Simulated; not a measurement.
System: Al₁₂W (Im-3, No. 204). Method: PBEsol (plane waves, PAW).

Run with plane-wave cutoff 520 eV, 12×12×12 k mesh, Fermi–Dirac smearing of an automatically chosen width (0.046 eV), no spin polarisation, scalar-relativistic PAW data made under PBE.

Computed at the level's own relaxed cell.

Elastic tensor (GPa, Voigt notation, ions relaxed):

```
  182.0    54.5    54.5     0.0     0.0     0.0
   54.5   182.0    54.5     0.0     0.0     0.0
   54.5    54.5   182.0     0.0     0.0     0.0
    0.0     0.0     0.0    58.1     0.0     0.0
    0.0     0.0     0.0     0.0    58.1     0.0
    0.0     0.0     0.0     0.0     0.0    58.1
```

Task: Work out the Voigt, Reuss and Hill averages of the bulk and shear moduli, Young's modulus and Poisson's ratio from the printed constants.

Result: K_V = [C11 + C22 + C33 + 2(C12 + C13 + C23)]/9 = [546.0 + 2 × 163.5]/9 = 97.0 GPa. G_V = [546.0 − 163.5 + 3 × 174.3]/15 = 60.4 GPa. From the compliances S = C⁻¹, K_R = 97.0 and G_R = 60.2 GPa. Hill means: K = 97.0, G = 60.3 GPa. E = 9KG/(3K + G) = 150 GPa, ν = (3K − 2G)/(6K + 2G) = 0.24, K/G = 1.61.

Spin–orbit coupling is not included.

Static lattice: no zero-point or thermal effects.

The program is a first-principles code.
